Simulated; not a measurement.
Li3N: point defects

Start from a 16-atom supercell of Li₃N (space group P6/mmm, No. 191; a = 3.6071 Å, c = 3.8446 Å) at its relaxed geometry.

One neutral defect a cell, atoms relaxed at fixed cell.

The values are results of Kohn–Sham DFT with the PBEsol functional, run with PAW and 420 eV plane waves, no spin-orbit coupling, not measurements.

| case | pressure | largest displacement of a host atom from its site in the perfect cell |
|---|---|---|
| perfect supercell | 0.0 GPa | – |
| N vacancy | ___ | ___ |
| Li on a N site (antisite) | ___ | ___ |
| Lu on a Li site, symmetric start | 10.1 GPa | 0.11 Å |

Question: Complete the table.

Answer: 
- N vacancy, pressure: 2.0 GPa
- N vacancy, largest displacement of a host atom from its site in the perfect cell: 0.83 Å
- Li on a N site (antisite), pressure: 4.5 GPa
- Li on a N site (antisite), largest displacement of a host atom from its site in the perfect cell: 1.55 Å

Other magnetic orders, which the real material may have, were not ruled out. The cell is small, so the values are those of an ordered compound at a high defect concentration; dilute-limit values will differ. The mesh was chosen for an insulator and is coarse for the gapless case. Defects with a symmetric start kept the site's symmetry and may sit on a saddle; the others started slightly shaken. Starting moments died away, wholly or in part, for N vacancy, Li on a N site (antisite) and Lu on a Li site; another magnetic solution may exist.
